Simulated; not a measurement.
A computed series for AlN: response to strain

Base system: AlN in the wurtzite structure (space group P6_3mc, No. 186; a = 3.1302 Å, c = 5.0180 Å). Axes: x lies along a and z along c of the hexagonal cell.

Strains are applied to the cell and any free atomic positions relax.

The values are results of plane-wave PAW DFT at the PBE level (unnamed code 420 eV), no spin-orbit coupling, not measurements.

```csv
uniaxial strain ε_xx (%),band gap (eV)
0,4.03
0.6,?
1.2,3.90
1.8,3.84
2.4,3.77
3,3.70
```

Q: Fit E_g = E₀ + Dε (ε in %) to the rows shown and predict the withheld row.

A: Least squares on the printed values gives E₀ = 4.03 eV, D = -109 meV per % of strain (largest residual 0.01 eV); this predicts 3.97 eV, and the run gives 3.97 eV, in agreement.

Stability against distortions was not tested.
